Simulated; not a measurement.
A structure of (Ba,Bi)(Ti,Al)O3 alloy cell AlBaBiTiO6 (tetragonal polar perovskite start) off equilibrium:

```
CELL_PARAMETERS angstrom
      3.92287     3.77247     4.42717
     -3.92286     3.77251    -4.42721
     -3.92287     3.77247     4.42717
ATOMIC_POSITIONS crystal
  Al 0.52861 0.44207 0.52931
  Ti 0.48435 0.97379 0.04186
  Al 0.97137 0.44207 0.08656
  Ti 0.01565 0.97379 0.51056
  Bi 0.00899 0.41313 0.59586
  Ba 0.99500 0.97326 0.02174
  Ba 0.50501 0.48327 0.02174
  Bi 0.49088 0.89499 0.59589
  O  0.25001 0.49026 0.75973
  O  0.25000 0.02007 0.22994
  O  0.75000 0.50000 0.25001
  O  0.75001 0.99013 0.75988
  O  0.24832 0.26051 0.51215
  O  0.25169 0.73954 0.98780
  O  0.77267 0.26052 0.98780
  O  0.72736 0.73955 0.51214
  O  0.51854 0.23942 0.74211
  O  0.47093 0.77191 0.25718
  O  0.98153 0.23942 0.27912
  O  0.02909 0.77191 0.69903
```

Computed with PBE (plane waves to 420 eV, PAW). Spin–orbit coupling is left out; the runs are not spin-polarised. Its k-point mesh 4×4×4, Fermi–Dirac width 0.01 eV.

**Question.** What forces act on the atoms (eV/Å, in the order given), and what is the pressure?

**Answer.** 
```
atom      Fx      Fy      Fz
----  ------  ------  ------
Al1    0.010   0.000   0.014
Ti2   -0.170   0.000   0.218
Al3   -0.010   0.000   0.014
Ti4    0.170   0.000   0.219
Bi5    0.000   0.063   0.008
Ba6    0.000   0.010   0.090
Ba7    0.000  -0.010   0.091
Bi8    0.000  -0.062   0.007
O9     0.000   0.000  -0.144
O10    0.000   0.000   0.033
O11    0.000   0.000  -0.129
O12    0.000   0.000  -0.144
O13    0.024  -0.062  -0.024
O14   -0.024   0.061  -0.024
O15   -0.024  -0.062  -0.024
O16    0.024   0.061  -0.024
O17   -0.047   0.000   0.043
O18    0.050   0.000  -0.134
O19    0.047   0.000   0.043
O20   -0.050   0.000  -0.134
```

Pressure: -0.49 GPa.
